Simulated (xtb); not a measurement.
xtb 6.7.1, GFN1-xTB: Ga2(mu-NMe2)2(NMe2)4 (C[N](C)[Ga]([N](C)C)[N](C)C.C[N](C)[Ga]([N](C)C)[N](C)C), 56 atoms. The geometry is a generated start, not checked to be a minimum at this level.

```
Property                   Value
-----------------  -------------
run flags                 --grad
method                  GFN1-xTB
--acc                1 (default)
--etemp (K)        300 (default)
basis functions              164
valence electrons            120
```

One run each on 1 thread. Values of broydamp tried: 0.02, 0.05, 0.1, 0.2, 0.4 (default), 0.6, 0.8, 1.

Problem. Predict the course of the SCC iterations along this series.

Solution. Fewest SCC iterations, within one of each other: 0.2 with 11, 0.4 (default) with 10. The count rises to 17 at 0.02. All converge to one solution.

```
broydamp       SCC iterations            end
-------------  --------------  -------------
0.02                       17  same solution
0.05                       16  same solution
0.1                        13  same solution
0.2                        11  same solution
0.4 (default)              10  same solution
0.6                        12  same solution
0.8                        13  same solution
1                          13  same solution
```
